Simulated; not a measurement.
Take a 12-atom supercell of TiSi$_{2}$ (space group Cmcm, No. 63; a = 3.546 Å, b = 13.563 Å, c = 3.580 Å) at its relaxed geometry as the base.

(Cell as relaxed with PBE.)

Levels (PAW): PBE (420 eV, spin-orbit coupling left out); r2SCAN (500 eV, no spin-orbit coupling).

Each level relaxes its own structure.

The change: one Ti atom is replaced by Si, atoms relaxed at fixed cell, starting from a slightly rattled geometry.

| quantity | PBE | r2SCAN |
|---|---|---|
| pressure | 2.3 GPa | … |
| shift of the substituted atom off its lattice site | 1.21 Å | … |
| largest displacement of a host atom from its site in the perfect cell | 1.39 Å | … |

What does r2SCAN give?


- pressure, r2SCAN: 2.7 GPa
- shift of the substituted atom off its lattice site, r2SCAN: 1.21 Å
- largest displacement of a host atom from its site in the perfect cell, r2SCAN: 1.39 Å

PBE's pressure lies 0.31 GPa below r2SCAN's; the two agree on the shift of the substituted atom off its lattice site and largest displacement of a host atom from its site in the perfect cell. Neither level is exact; r2SCAN is the comparison here, not a measurement.

In so small a cell the defect repeats every few ångströms: this is an ordered compound, not a dilute defect. The final runs are not spin-polarised.
